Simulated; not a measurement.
Worked example: self-consistent single point of ZrRu (Pm-3m, 2 atoms in the cell) in the unnamed code.

Computed with r2SCAN, default PAW files made with PBE (plane waves; the unnamed code).

```xyz
2
Lattice="3.2500 0.0000 0.0000 0.0000 3.2500 0.0000 0.0000 0.0000 3.2500" Properties=species:S:1:pos:R:3 pbc="T T T"
Ru     0.0000     0.0000     0.0000
Zr     1.6250     1.6250     1.6250
```

Reference input (self-consistent single point, DFT, r2SCAN, plane waves, default PAW files made with PBE): basis.ecutwfc = 500 eV; kpoints.mp_grid.grid = 13 13 13; hamiltonian.xc = r2scan; hamiltonian.pseudopotentials = {kind: paw} (the program's default PAW files); scf.occupations.method = gaussian; scf.occupations.width = 0.136 eV. This run's input differs from it in these lines:

Unnamed-code input:
```diff
@@ -17,3 +17,3 @@
 scf:
-  occupations: { method: gaussian, width: 0.136 }
+  occupations: { method: cold, width: 0.3 }
 output:
```

The program printed (abridged):

```
SCF iter   1: F=—  HF=-10087.151477 eV  |F-HF|=—  |Δ(HF+E_count)|=         —  Δρ=1.21e-2  dr2=9.19e-2  dr2_τ=3.11e-2  ethr=1.77e-3  ⟨swp⟩=4.5  Hψ=6103  notcnv=0
all-band conjugate gradients solve this SCF's bands
preconditioner: auto → none
SCF iter   2: F=—  HF=-10087.179656 eV  |F-HF|=—  |Δ(HF+E_count)|=   2.82e-2  S|Δr|=    0.00e0  Δρ=7.13e-3  dr2=9.40e-3  dr2_τ=4.40e-3  ethr=3.28e-4  ⟨swp⟩=1.0  Hψ=2184  notcnv=0
   [... lines left out ...]
SCF iter   5: F=—  HF=-10087.179916 eV  |F-HF|=—  |Δ(HF+E_count)|=   4.60e-6  S|Δr|=    0.00e0  Δρ=3.03e-4  dr2=1.26e-5  dr2_τ=1.78e-6  ethr=2.00e-6  ⟨swp⟩=2.2  Hψ=1908  notcnv=0
SCF iter   6: F=—  HF=-10087.179926 eV  |F-HF|=—  |Δ(HF+E_count)|=   9.83e-6  S|Δr|=    0.00e0  Δρ=5.92e-5  dr2=3.64e-7  dr2_τ=7.40e-8  ethr=4.51e-8  ⟨swp⟩=2.5  Hψ=2666  notcnv=0
SCF iter   7: F=-10087.179926 eV  HF=-10087.179926 eV  |F-HF|=1.83e-9  |Δ(HF+E_count)|=   3.41e-7  S|Δr|=    0.00e0  Δρ=6.61e-6  dr2=9.57e-9  dr2_τ=1.21e-9  ethr=3.57e-10  ⟨swp⟩=5.3  Hψ=6772  notcnv=0
SCF 1 converged in 7 iterations: F = -10087.179926 eV  dr2 = 9.57e-9
Stability not checked (fill_not_monotonic)
Free energy (F): -10087.179926 eV
Internal energy: -10087.180557 eV  (E = F + TS)
E sigma→0 (E₀):  -10087.180137 eV
Entropy (-TS):   0.000631 eV (0.315 meV/atom)
Fermi energy:    19.003373 eV
--- Forces (eV/Å), atoms counted from 1 ---
  atom   1  Ru    -0.00000000    -0.00000000     0.00000000
  atom   2  Zr     0.00000000    -0.00000000    -0.00000000
--- Stress (GPa, compression-positive) ---
        1.744370      -0.000000       0.000000
       -0.000000       1.744370       0.000000
        0.000000      -0.000000       1.744370
  P = ⅓ Tr σ = 1.7444 GPa (17.444 kbar)
  The stress holds the Pulay correction. Without it, at fixed plane waves, as pw.x and ABINIT print it: P = 1.6213 GPa
```

The run converged in 7 iterations. Against the reference run the free energy goes up by 1.2 meV/atom and the pressure hardly changes (1.68 to 1.74 GPa).

The starting cell comes from a database of published, mostly measured structures (it also holds non-ambient and calculated ones), without a prior relaxation at this level. Spin polarisation is off. The unnamed code's pressure includes its estimate of the finite-basis (Pulay) stress.
